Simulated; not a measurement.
Consider AlAs in the zinc blende structure (space group F-43m, No. 216; a = 5.728 Å). Axes: x, y, z lie along the cube axes.

Calculations: Kohn–Sham DFT with the PBE functional, run with PAW and 420 eV plane waves, spin-orbit coupling left out, earlier PAW set.

Free-standing slabs (2 atom(s) a layer) normal to [110] with 15 Å of vacuum; in-plane cell held at bulk.

One change was made to it. Results:

The excess energy per area of both faces (slab less bulk energy over the cell's area: twice a surface energy) comes out as 1.51 J/m²; the shortest interatomic distance decreases by 0.0325 Å to 2.448 Å; the valence-band top at Γ (three highest levels, from the VBM) goes from 0.00, 0.00, 0.00 eV to 0.00, -0.59, -0.62 eV; the band gap shrinks by 1.160 eV to 0.35 eV.

### Question
Which change produced these results?
A. 5 layers
B. 3 layers
C. 7 layers
D. 6 layers

### Answer
B, 3 layers. For comparison, the band gap in the other runs: 5 layers gives 0.82 eV; 6 layers gives 1.07 eV; 7 layers gives 0.88 eV.

Slab and bulk use different k-meshes, which limits the precision of the excess energy. Whether these cells are dynamically stable was not tested.
